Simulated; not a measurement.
We consider LiGaO2 (R-3m, No. 166, 4 atoms in the cell; start mp-8002; a measured phase of this formula has another space group), described by HSE06 (plane waves, PAW).

Settings: plane-wave cutoff 500 eV, 8×8×8 k mesh, gaussian smearing 0.02 eV, scalar-relativistic PAW data made under PBE.

Cell (relaxed at this level):

```cif
data_Ga3Li3O6
_chemical_formula_sum 'Li3 Ga3 O6'
_space_group_name_H-M_alt 'R-3m :H'
_space_group_IT_number 166
_space_group_name_Hall '-R 3 2"'
_cell_length_a 2.90634
_cell_length_b 2.90634
_cell_length_c 14.41790
_cell_angle_alpha 90.000
_cell_angle_beta 90.000
_cell_angle_gamma 120.000
loop_
_atom_site_label
_atom_site_type_symbol
_atom_site_symmetry_multiplicity
_atom_site_Wyckoff_symbol
_atom_site_fract_x
_atom_site_fract_y
_atom_site_fract_z
_atom_site_occupancy
Li1 Li 3 a 0.00000 0.00000 0.00000 1
Ga1 Ga 3 b 0.00000 0.00000 0.50000 1
O1 O 6 c 0.00000 0.00000 0.24117 1
```
(The calculation used a cell of 4 atoms; values per cell refer to that cell.)

Q: Predict the band gap.

A: 
* **band gap**: 5.97 eV (on the SCF k mesh)

Note: the relaxation could not lower the start's symmetry, so the cell can be a saddle point above a distorted one.

Spin–orbit coupling is not included.

Computing time: around 7 core-minutes (rough).

A start named mp-… is a Materials Project structure, which need not be a measured phase.
